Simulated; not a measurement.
A 48-atom cell of Se on the S site in monolayer 1H MoS2, charge 0, off equilibrium (a step of a relaxation). Level of theory: PBE, PAW (plane waves to 420 eV). 3×3×1 Γ-centred k-points, no spin polarisation. The relaxation began from host sites, with small random moves.

```
48
Lattice="12.739 0.000 0.000 -6.369 11.032 0.000 0.000 0.000 20.000" Properties=species:S:1:pos:R:3 pbc="T T T"
Mo    -0.029     1.837    10.001
Se     1.607     0.936    11.755
S      1.601     0.940     8.457
Mo    -1.595     4.608     9.995
S      0.013     3.707    11.538
S      0.013     3.689     8.448
Mo    -3.186     7.357     9.999
S     -1.589     6.451    11.557
S     -1.588     6.451     8.436
Mo    -4.801    10.116     9.995
S     -3.194     9.208    11.549
S     -3.197     9.199     8.441
Mo     3.217     1.850     9.992
S      4.795     0.914    11.557
S      4.790     0.902     8.428
Mo     1.622     4.627     9.997
S      3.198     3.683    11.564
S      3.195     3.687     8.431
Mo     0.002     7.382     9.996
S      1.589     6.460    11.563
S      1.588     6.457     8.428
Mo    -1.601    10.102    10.003
S      0.004     9.207    11.569
S     -0.004     9.213     8.428
Mo     6.375     1.839     9.996
S      7.962     0.914    11.561
S      7.968     0.916     8.436
Mo     4.775     4.617     9.995
S      6.358     3.678    11.557
S      6.364     3.681     8.433
Mo     3.187     7.361     9.994
S      4.776     6.445    11.563
S      4.780     6.445     8.429
Mo     1.593    10.107     9.998
S      3.182     9.194    11.564
S      3.189     9.200     8.435
Mo     9.548     1.851    10.002
S     11.131     0.901    11.555
S     11.128     0.891     8.451
Mo     7.954     4.598     9.996
S      9.550     3.688    11.559
S      9.549     3.681     8.434
Mo     6.367     7.354     9.998
S      7.958     6.434    11.559
S      7.960     6.439     8.436
Mo     4.798    10.078    10.006
S      6.377     9.183    11.574
S      6.369     9.187     8.433
```

Question: Which atoms (counted from 1) feel the largest forces, and how much energy is released by the end of this relaxation?

Answer: 
```json
[
 {"atom": "Mo46", "Fx": "-0.55", "Fy": "0.49", "Fz": "0.01", "size (eV/Å)": "0.74"},
 {"atom": "Mo1", "Fx": "0.47", "Fy": "0.28", "Fz": "0.15", "size (eV/Å)": "0.57"},
 {"atom": "Mo16", "Fx": "-0.43", "Fy": "-0.30", "Fz": "-0.02", "size (eV/Å)": "0.52"},
 {"atom": "Mo10", "Fx": "0.42", "Fy": "-0.14", "Fz": "0.22", "size (eV/Å)": "0.49"},
 {"atom": "Mo22", "Fx": "0.25", "Fy": "0.33", "Fz": "-0.13", "size (eV/Å)": "0.44"},
 {"atom": "Se2", "Fx": "-0.14", "Fy": "0.01", "Fz": "-0.37", "size (eV/Å)": "0.40"}
]
```
Relaxation lowers the energy by 0.078 eV.
